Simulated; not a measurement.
# Short convergence ladders for NbZn3 (P4mm, 4 atoms in the cell)

```
CELL_PARAMETERS angstrom
      3.89825     0.00000     0.00000
      0.00000     3.89825     0.00000
      0.00000     0.00000     3.89825
ATOMIC_POSITIONS crystal
  Nb 0.00000 0.00000 0.01283
  Zn 0.50000 0.00000 0.50000
  Zn 0.00000 0.50000 0.50000
  Zn 0.50000 0.50000 0.00000
```

Base method: LDA (PW92), default PAW files made with PBE (plane waves).

Base settings: basis.ecutwfc = 420 eV; kpoints.mp_grid.grid = 7 7 7; hamiltonian.xc = lda; hamiltonian.pseudopotentials = {kind: paw} (the program's default PAW files); scf.occupations.method = gaussian; scf.occupations.width = 0.1 eV.

The count of work is k-points × plane waves × bands × iterations; it is no time. 

**The cutoff for other potential files**

Level: DFT, LDA (PW92), plane waves, harder PAW files (source: dft) made with PBE.

In this ladder: hamiltonian.pseudopotentials = {kind: paw, source: dft}.

The second cell is the first with its lattice scaled by 0.98.

The mesh stays at the base's, so the ladder's end is converged at best in this setting alone.

The first pressure column holds the program's estimate of the finite-basis (Pulay) stress, which hides part of the cutoff error; the other is without it.

Only quantities that move along the ladder and can be compared are tabulated.

| basis.ecutwfc | free energy less the last step's (meV/atom) | energy of the compressed cell less the first (meV/atom) | pressure (GPa) | pressure without the Pulay estimate (GPa) | largest difference of a force vector from the last step's (eV/Å) | count of work / last |
|---|---|---|---|---|---|---|
| 320 eV | 11438.46 | -39.08 | -6.67 | -673.32 | 0.034 | 0.11 |
| 390 eV | 1876.13 | -33.61 | -5.70 | -146.40 | 0.006 | 0.14 |
| 495 eV | 91.22 | -11.64 | -6.33 | -16.39 | 0.002 | 0.19 |
| 600 eV | 3.64 | -12.72 | -6.36 | -6.75 | 0.000 | 0.27 |
| 710 eV | 1.20 | -12.76 | -6.37 | -6.40 | 0.000 | 0.35 |
| 850 eV | 0.71 | -12.77 | -6.37 | -6.40 | 0.000 | 0.46 |
| 1060 eV | 0.10 | -12.78 | -6.38 | -6.39 | 0.000 | 0.66 |
| 1415 eV | 0.00 | -12.78 | -6.38 | -6.38 | 0.000 | 1.0 |

Coarsest basis.ecutwfc that holds the pressure within 0.5 GPa of the last step, with all finer ones: 495 eV, at 0.19 of the last step's count of work; the step before is off by 0.68 GPa.

Coarsest basis.ecutwfc that holds the free energy within 5 meV/atom of the last step, with all finer ones: 600 eV, at 0.27 of the last step's count of work; the step before is off by 91 meV/atom.

Coarsest basis.ecutwfc that holds the pressure without the Pulay estimate within 0.5 GPa of the last step, with all finer ones: 600 eV, at 0.27 of the last step's count of work; the step before is off by 10 GPa.

The energy difference between the two cells stays within 1 meV/atom of the last step's from 600 eV on, the total only from 850 eV on: much of the error is common to both cells and cancels.

At the lowest cutoff the pressure without the Pulay estimate lies 667 GPa under the last step's, the usual sign of Pulay stress in an incomplete plane-wave basis.

**The density cutoff**

The second cell is the first with its lattice scaled by 0.98.

The mesh stays at the base's, so the ladder's end is converged at best in this setting alone.

Only quantities that move along the ladder and can be compared are tabulated.

| basis.ecutrho_ratio | free energy less the last step's (meV/atom) | energy of the compressed cell less the first (meV/atom) | pressure (GPa) |
|---|---|---|---|
| 2 | -7.62 | -15.82 | -5.84 |
| 3 | -0.16 | -12.69 | -6.35 |
| 4 | 0.00 | -12.72 | -6.36 |
| 5 | 0.00 | -12.72 | -6.36 |
| 6 | 0.00 | -12.72 | -6.36 |
| 8 | 0.00 | -12.72 | -6.36 |
| 10 | 0.00 | -12.72 | -6.36 |
| 12 | 0.00 | -12.72 | -6.36 |
| 16 | 0.00 | -12.72 | -6.36 |

Coarsest basis.ecutrho_ratio that holds the energy of the compressed cell less the first within 2 meV/atom of the last step, with all finer ones: 3; the step before is off by 3.1 meV/atom.

Coarsest basis.ecutrho_ratio that holds the pressure within 0.2 GPa of the last step, with all finer ones: 3; the step before is off by 0.52 GPa.

Coarsest basis.ecutrho_ratio that holds the free energy within 2 meV/atom of the last step, with all finer ones: 3; the step before is off by 7.6 meV/atom.

**The relaxed cell against the cutoff**

On NbZn3 (Pm-3m, 4 atoms in the cell): atoms on their sites.

In this ladder: relax = cell and atoms.

The mesh stays at the base's, so the ladder's end is converged at best in this setting alone.

Only quantities that move along the ladder and can be compared are tabulated.

| basis.ecutwfc | relaxed volume (Å³/atom) | relaxation steps |
|---|---|---|
| 295 eV | 14.215 | 11 |
| 355 eV | 14.127 | 7 |
| 420 eV | 14.125 | 5 |
| 505 eV | 14.122 | 5 |
| 630 eV | 14.123 | 5 |
| 840 eV | 14.122 | 5 |

Coarsest basis.ecutwfc that holds the relaxed volume within 0.028 Å³/atom of the last step, with all finer ones: 355 eV; the step before is off by 0.093 Å³/atom.

At the lowest cutoff the cell relaxes to a volume 0.7 % larger than at the highest. The program relaxes on a stress corrected for the finite basis.

On the base run: the starting cell comes from a database of computed structures (which also holds hypothetical and non-ambient phases and stackings), without a prior relaxation at this level. Its lattice was rescaled by up to half a per cent. One atom was moved a little off its site on purpose. Spin polarisation is off.

Left out of this page: 2 runs of the series failed or unconverged.

Keys are those of the program.
